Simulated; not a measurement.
# bcc W (1 1 0) on 3C silicon carbide (1 1 1) (film strained to the substrate, started from cuts of the bulks and a machine-learned relaxation)

A periodic stack without vacuum, bcc W (1 1 0) on 3C silicon carbide (1 1 1) (film strained to the substrate, started from cuts of the bulks and a machine-learned relaxation): substrate slab C30Si30, film W24, surface cells [[-2, 3], [-1, -1]] and [[5, 3], [-2, 0]], film strained by -2.7 and -0.7 %, outermost planes Si/C and W/W as cut, which need not be the usual terminations and can put a slab off its formula.

The start was prepared with a machine-learned potential, and the result is one local minimum, with the in-plane cell held and forces under 0.04 eV/Å; the film can end far from its bulk form.

Computed with PBE (plane waves to 420 eV, PAW). Spin–orbit coupling is left out; the runs are not spin-polarised. Its k-point mesh 4×5×1, Fermi–Dirac width 0.05 eV.

interface area: 41.5 Å²
period: 24.53 Å
gaps between the outermost planes at the two interfaces: 1.78 and 2.18 Å
Si–W contacts across the interfaces within 1.22 times the sum of covalent radii: 20, mean 2.90 Å
C–W contacts across the interfaces within 1.22 times the sum of covalent radii: 11, mean 2.42 Å
estimate of the barrier: withheld, since the two interfaces are unlike
slope of the mean potential energy in the substrate: -2.4 MV/cm × e

```
CELL_PARAMETERS angstrom
      8.19378     0.00026     0.08549
     -1.75566     5.06872    -0.04789
     -1.25836     1.46330    24.51284
ATOMIC_POSITIONS crystal
  C  0.63684 0.70947 0.07597
  C  0.83443 0.30624 0.07662
  C  0.23539 0.50755 0.07092
  C  0.43619 0.10885 0.07550
  C  0.03471 0.90588 0.07768
  C  0.64256 0.34864 0.17885
  C  0.84224 0.94709 0.17941
  C  0.24293 0.14970 0.17826
  C  0.44136 0.74764 0.17768
  C  0.04347 0.54665 0.17811
  C  0.64872 0.98770 0.28154
  C  0.84980 0.58763 0.28158
  C  0.24952 0.78828 0.28136
  C  0.44908 0.38802 0.28166
  C  0.04942 0.18789 0.28172
  C  0.65532 0.62779 0.38429
  C  0.85612 0.22884 0.38465
  C  0.25582 0.42717 0.38499
  C  0.45625 0.02695 0.38493
  C  0.05711 0.82841 0.38435
  C  0.66225 0.27068 0.48729
  C  0.86306 0.86696 0.48573
  C  0.26443 0.06655 0.48833
  C  0.46103 0.66364 0.48860
  C  0.06338 0.47116 0.48822
  C  0.67278 0.90854 0.58630
  C  0.86756 0.51069 0.59190
  C  0.26964 0.70883 0.59621
  C  0.46953 0.30049 0.59739
  C  0.06642 0.10527 0.58712
  Si 0.63485 0.04998 0.04793
  Si 0.83441 0.64700 0.04854
  Si 0.23139 0.85491 0.04831
  Si 0.44051 0.45111 0.04681
  Si 0.02821 0.23756 0.04861
  Si 0.64113 0.68908 0.15283
  Si 0.84029 0.28605 0.15316
  Si 0.24066 0.48742 0.15116
  Si 0.44147 0.09003 0.15259
  Si 0.04040 0.88737 0.15356
  Si 0.64760 0.32824 0.25582
  Si 0.84739 0.92754 0.25607
  Si 0.24780 0.12914 0.25561
  Si 0.44693 0.72757 0.25535
  Si 0.04827 0.52730 0.25554
  Si 0.65418 0.96800 0.35870
  Si 0.85471 0.56837 0.35871
  Si 0.25467 0.76756 0.35867
  Si 0.45397 0.36743 0.35885
  Si 0.05451 0.16808 0.35881
  Si 0.66070 0.60902 0.46130
  Si 0.86196 0.20868 0.46186
  Si 0.26037 0.40659 0.46236
  Si 0.46091 0.00618 0.46221
  Si 0.06177 0.80865 0.46141
  Si 0.67029 0.24360 0.56388
  Si 0.86719 0.84869 0.56269
  Si 0.26650 0.04761 0.56574
  Si 0.47103 0.64995 0.56643
  Si 0.06514 0.44359 0.56616
  W  0.36659 0.49198 0.67195
  W  0.36584 0.98911 0.67361
  W  0.69723 0.83419 0.67352
  W  0.69695 0.33784 0.67055
  W  0.03004 0.63863 0.66978
  W  0.03473 0.14276 0.67377
  W  0.20659 0.04791 0.76401
  W  0.20510 0.54783 0.76476
  W  0.53851 0.38372 0.76508
  W  0.53650 0.88450 0.76403
  W  0.87120 0.21734 0.76461
  W  0.87368 0.71557 0.76415
  W  0.04783 0.60846 0.85645
  W  0.04426 0.11150 0.85709
  W  0.37909 0.93979 0.85876
  W  0.37791 0.44357 0.85820
  W  0.71069 0.77515 0.85683
  W  0.71063 0.27460 0.85604
  W  0.88712 0.17206 0.94833
  W  0.88303 0.67081 0.94571
  W  0.21641 0.50295 0.95795
  W  0.21621 0.00270 0.94720
  W  0.55305 0.33052 0.94957
  W  0.55548 0.83471 0.94906
```
